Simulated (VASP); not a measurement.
**BAs: energy against the displacement of an atom**

BAs (zinc blende, F-43m, 13.332 Å³/atom and stress up to 0.01 GPa in the relaxed cell, cube axes along x, y and z) under a displacement u of the As atom at (1.186, 1.186, 1.186) Å, one of 2 in the cell, and of all its periodic images, along (1, 1, 1). LDA in VASP (plane waves, PAW), 600 eV, 12×12×12 Γ-centred mesh, Gaussian smearing 0.05 eV; the cell and the other atoms are held.

Here u stands for displacement and y for E less E0.

| displacement (Å) | E less E0 (meV/cell) |
|---|---|
| -0.070 | 45.0 |
| -0.040 | 14.2 |
| -0.020 | 3.5 |
| 0.000 | 0.0 |
| 0.020 | 3.3 |
| 0.040 | 13.0 |
| 0.070 | 38.5 |
| 0.180 | ? |

Fit y against u with a parabola, and predict the withheld value at u = 0.180.

Least squares gives y = -0.02 - 36.74·u + 8522.3·u². Residuals (row less fit): 0.69, -0.89, -0.62, 0.02, 0.65, 0.85, -0.67; standard error 0.90 (degrees of freedom: 4). Twice the quadratic coefficient is the force constant of this zone-centre displacement, 17.0 ± 0.4 eV/Å². At the withheld row, y = -0.02 - 36.74 × 0.18 + 8522.3 × 0.18² = 269.49 meV/cell. The calculation gives 221.6 meV/cell, 47.89 meV/cell below the prediction (21.6 % of the range of y in the table). The row lies outside the fitted rows, so this is an extrapolation. From the scatter of the fitted rows alone, a prediction at this place has a standard error of 5.60 meV/cell, so the miss is 8.6 times that.

A polynomial of degree 3 through the 12 other runs of the series gives 220.6 there, so most of the miss is curvature that the fit leaves out. This level leaves no gap over 0.05 eV at displacement 0.180 Å. Rows are the converged runs of the series near zero and its far end, less any whose ions stayed unrelaxed beside relaxed ones; series whose fitted rows scatter by over a few per cent of the range, as at a crossing or softening among them, aren't shown in this form. Most that stay on the fit to the last digits aren't either.
